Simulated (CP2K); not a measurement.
A short convergence ladder for LiCl (Fm-3m, 2 atoms in the cell)

```yaml
crystal:
  lattice:
    - [3.64543, 0.00000, 0.00000]
    - [1.82272, 3.15704, 0.00000]
    - [1.82272, 1.05235, 2.97648]
  atoms:
    - { symbol: Li, position: [0.00000, 0.00000, 0.00000] }
    - { symbol: Cl, position: [0.50000, 0.50000, 0.50000] }
```

Base method: PBEsol, GPW, DZVP-MOLOPT-SR-GTH basis, GTH-PBE potentials (GTH_POTENTIALS) (CP2K).

Base settings: CUTOFF = 400 Ry; REL_CUTOFF = 60 Ry; SMEAR/METHOD = FERMI_DIRAC; ELECTRONIC_TEMPERATURE = 580.23 K; KPOINTS/SCHEME = MONKHORST-PACK 4 4 4; GAMMA_CENTERED = T; XC_FUNCTIONAL = PBE:PBESOL; Li/BASIS_SET = DZVP-MOLOPT-SR-GTH-q3; Li/POTENTIAL = GTH-PBE-q3; Cl/BASIS_SET = DZVP-MOLOPT-SR-GTH-q7.

Core times come from one kind of shared machine, to one figure; runs under 30 s give none.

**The size of a vacancy's supercell**

On LiCl (Fm-3m, 4 atoms in the cell), and larger cells.

Steps: 2 x 1 x 1 supercell, one Li atom taken out, nothing relaxed; 2 x 2 x 1 supercell, one Li atom taken out, nothing relaxed; and so on. The mesh is thinned as the cell grows, down to 2 x 2 x 2 at 16 atoms, and stays there for the larger cells. The vacancy is neutral, which leaves an odd number of electrons, but all runs are without spin polarisation, so the unpaired spin of the hole is not described.

Only quantities that move along the ladder and can be compared are tabulated.

| atoms | energy of the cell with the vacancy less the whole one (holds the removed atom on the program's zero: only its change counts) (eV) | core time / last (rough) |
|---|---|---|
| 4 | 206.592 | 0.2 |
| 8 | 206.608 | 0.3 |
| 16 | 206.624 | 0.4 |
| 24 | 206.659 | 0.8 |
| 36 | 206.697 | 1 |

Smallest size that holds the energy of the cell with the vacancy less the whole one (holds the removed atom on the program's zero: only its change counts) within 0.05 eV: not settled: the last two steps still differ by 0.038 eV, over half the tolerance, so the ladder does not show it.

On the base run: the starting cell has typed, rounded lattice constants, without a prior relaxation at this level. Its lattice was rescaled by up to half a per cent. Values carry the incompleteness of an atom-centred basis. The potentials were made for another functional than the one used.
